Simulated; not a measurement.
An input for (MgSe)7/(CdSe)7 zinc blende (110) superlattice on MgSe (MgSe and CdSe held in this type, which need not be the stable form):

Input:
```yaml
crystal:
  lattice:
    - [4.239295021, 0.0, 0.0]
    - [0.0, 5.994897276, 0.0]
    - [0.0, 0.0, 30.557898213]
  atoms:
    - { symbol: Mg, position: [0.0, 0.0, -0.000000007] }
    - { symbol: Se, position: [0.5, 0.25, -0.000000007] }
    - { symbol: Mg, position: [0.5, 0.5, 0.069364993] }
    - { symbol: Se, position: [0.0, 0.75, 0.069364993] }
    - { symbol: Mg, position: [0.0, 0.0, 0.138729893] }
    - { symbol: Se, position: [0.5, 0.25, 0.138729893] }
    - { symbol: Mg, position: [0.5, 0.5, 0.208094893] }
    - { symbol: Se, position: [0.0, 0.75, 0.208094893] }
    - { symbol: Mg, position: [0.0, 0.0, 0.277459893] }
    - { symbol: Se, position: [0.5, 0.25, 0.277459893] }
    - { symbol: Mg, position: [0.5, 0.5, 0.346824793] }
    - { symbol: Se, position: [0.0, 0.75, 0.346824793] }
    - { symbol: Mg, position: [0.0, 0.0, 0.416189793] }
    - { symbol: Se, position: [0.5, 0.25, 0.416189793] }
    - { symbol: Cd, position: [0.5, 0.5, 0.487618393] }
    - { symbol: Se, position: [0.0, 0.75, 0.487618393] }
    - { symbol: Cd, position: [0.0, 0.0, 0.561110543] }
    - { symbol: Se, position: [0.5, 0.25, 0.561110543] }
    - { symbol: Cd, position: [0.5, 0.5, 0.634602693] }
    - { symbol: Se, position: [0.0, 0.75, 0.634602693] }
    - { symbol: Cd, position: [0.0, 0.0, 0.708094893] }
    - { symbol: Se, position: [0.5, 0.25, 0.708094893] }
    - { symbol: Cd, position: [0.5, 0.5, 0.781587093] }
    - { symbol: Se, position: [0.0, 0.75, 0.781587093] }
    - { symbol: Cd, position: [0.0, 0.0, 0.855079243] }
    - { symbol: Se, position: [0.5, 0.25, 0.855079243] }
    - { symbol: Cd, position: [0.5, 0.5, 0.928571393] }
    - { symbol: Se, position: [0.0, 0.75, 0.928571393] }
basis:
  ecutwfc: 420
  ecutrho_ratio: 4
  xc_grid: 2
kpoints:
  mp_grid: { grid: [6, 4, 1] }
hamiltonian:
  xc: pbe
  dispersion: none
  pseudopotentials: { kind: paw }
scf:
  n_extra_bands: 28
  occupations: { method: fermi_dirac, width: 0.01 }
output:
  forces: true
  stress: true
  eigenstates:
    kpoints:
      - [0, 0, 0]
      - [0, 0, 0.5]
      - [0.5, 0.5, 0]
      - [0.5, 0, 0]
      - [0, 0.5, 0]
    e_range: [-4.0, 6.0]
    localisation: true
relax:
  f_tol: 0.02
  max_steps: 60
  cell: { fix: [a, b, angles], stress_tol: 0.08 }
```

These are PBE (plane waves to 420 eV, PAW) values and carry that method's errors. Scalar-relativistic, without spin–orbit coupling. Its k-point mesh 6×4×1, Fermi–Dirac width 0.01 eV.

Q: Write the closing report of this run, without the band table and long remarks, to eight decimals at most.

A: 
```
SCF converged after 6 iterations
Free energy (F): -147841.123675 eV
Harris-Foulkes:  -147841.123675 eV  (|F-HF|=1.75e-10)
Internal energy: -147841.123675 eV  (E = F + TS)
E sigma→0 (E₀):  -147841.123675 eV
Fermi energy:    6.479640 eV
--- Per-component energies (eV) ---
  E_band       = -11814.301162
  E_kinetic    = 5731.315831
  E_local      = -90286.224322  (includes V_loc(G=0)·N_el)
  E_nonlocal   = -7443.982627
  E_hartree    = 42142.743894
  E_xc         = -2903.129724
  E_vxc        = -3192.871773  (∫ρ·V_xc dr)
  E_paw        = -57386.713492  (= ΣΔE_a)
  E_vpaw       = -908.018205  (= ΣTr[D̂ρ^β])
  E_aug_tail   = -0.008162  (compensation charges beyond the density's cutoff)
  E_ewald      = -37695.125073
  E_smearing   = 0.000000  (= −TS)
  E_closure    = 0.000000  (closes the sum)
  Σ components = -147841.123675   (vs F -147841.123675, Δ=0.00e0)
--- Forces (eV/Å), atoms counted from 1 ---
  atom   1  Mg     0.00000000    -0.00243318    -0.01387243
  atom   2  Se    0.00000000    -0.00351755     0.00402553
  atom   3  Mg     0.00000000     0.00951489     0.00785886
  atom   4  Se    0.00000000     0.00185552     0.00774702
  atom   5  Mg    0.00000000    -0.00225274    -0.00169453
  atom   6  Se    0.00000000     0.00028357    -0.00237526
  atom   7  Mg    0.00000000    -0.00155719     0.00000000
  atom   8  Se    0.00000000     0.00028438     0.00000000
  atom   9  Mg    0.00000000    -0.00225274     0.00169453
  atom  10  Se    0.00000000     0.00028357     0.00237526
  atom  11  Mg     0.00000000     0.00951489    -0.00785886
  atom  12  Se    0.00000000     0.00185552    -0.00774702
  atom  13  Mg     0.00000000    -0.00243318     0.01387243
  atom  14  Se    0.00000000    -0.00351755    -0.00402553
  atom  15  Cd     0.00000000     0.00451259     0.01121838
  atom  16  Se    0.00000000     0.00176843     0.00991991
  atom  17  Cd     0.00000000    -0.00793468    -0.01090222
  atom  18  Se     0.00000000     0.00718661    -0.00185186
  atom  19  Cd     0.00000000     0.00071648    -0.00273769
  atom  20  Se    0.00000000    -0.00699839    -0.00135631
  atom  21  Cd     0.00000000     0.00602914     0.00000000
  atom  22  Se    0.00000000    -0.01015888     0.00000000
  atom  23  Cd     0.00000000     0.00071648     0.00273769
  atom  24  Se    0.00000000    -0.00699839     0.00135631
  atom  25  Cd     0.00000000    -0.00793468     0.01090222
  atom  26  Se     0.00000000     0.00718661     0.00185186
  atom  27  Cd     0.00000000     0.00451259    -0.01121838
  atom  28  Se    0.00000000     0.00176843    -0.00991991
  max |Σ_I F_I| component: 5.53e-7 eV/Å
--- Stress (GPa, compression-positive) ---
        1.427331       0.000000       0.000000
        0.000000       0.935882       0.000000
        0.000000       0.000000      -0.026127
  P = ⅓ Tr σ = 0.7790 GPa (7.790 kbar)
--- Relaxed structure (3 steps of the walk, 3 accepted, 1 SCFs on fresh bases) ---
  F+E_penalty+E_count = -147841.12367477 eV   max|allowed force component| = 1.387e-2 eV/Å   (the final SCF, on the basis selected at the relaxed cell)
  cell:  # Å, volume = 779.2137 Å³
    - [4.23929502, 0.0, 0.0]
    - [0.0, 5.99489728, 0.0]
    - [0.0, 0.0, 30.66063781]
  atoms:
    - { symbol: Mg, position: [0.0, -0.00282958, 0.00079257] }
    - { symbol: Se, position: [0.5, 0.24325101, 0.00159275] }
    - { symbol: Mg, position: [0.5, 0.49683092, 0.06995260] }
    - { symbol: Se, position: [0.0, 0.74592858, 0.06971104] }
    - { symbol: Mg, position: [0.0, -0.00371941, 0.13890101] }
    - { symbol: Se, position: [0.5, 0.24615000, 0.13901502] }
    - { symbol: Mg, position: [0.5, 0.49640254, 0.20809489] }
    - { symbol: Se, position: [0.0, 0.74638785, 0.20809489] }
    - { symbol: Mg, position: [0.0, -0.00371941, 0.27728877] }
    - { symbol: Se, position: [0.5, 0.24615000, 0.27717477] }
    - { symbol: Mg, position: [0.5, 0.49683092, 0.34623718] }
    - { symbol: Se, position: [0.0, 0.74592858, 0.34647875] }
    - { symbol: Mg, position: [0.0, -0.00282958, 0.41539721] }
    - { symbol: Se, position: [0.5, 0.24325101, 0.41459703] }
    - { symbol: Cd, position: [0.5, 0.49525744, 0.48650294] }
    - { symbol: Se, position: [0.0, 0.76218481, 0.48620098] }
    - { symbol: Cd, position: [0.0, -0.00396095, 0.56038166] }
    - { symbol: Se, position: [0.5, 0.26094873, 0.56053118] }
    - { symbol: Cd, position: [0.5, 0.49714026, 0.63426453] }
    - { symbol: Se, position: [0.0, 0.76174281, 0.63429240] }
    - { symbol: Cd, position: [0.0, -0.00264063, 0.70809489] }
    - { symbol: Se, position: [0.5, 0.26200101, 0.70809489] }
    - { symbol: Cd, position: [0.5, 0.49714026, 0.78192526] }
    - { symbol: Se, position: [0.0, 0.76174281, 0.78189739] }
    - { symbol: Cd, position: [0.0, -0.00396095, 0.85580813] }
    - { symbol: Se, position: [0.5, 0.26094873, 0.85565860] }
    - { symbol: Cd, position: [0.5, 0.49525744, 0.92968684] }
    - { symbol: Se, position: [0.0, 0.76218481, 0.92998881] }
```

Cost: around 23 core-minutes (rough).
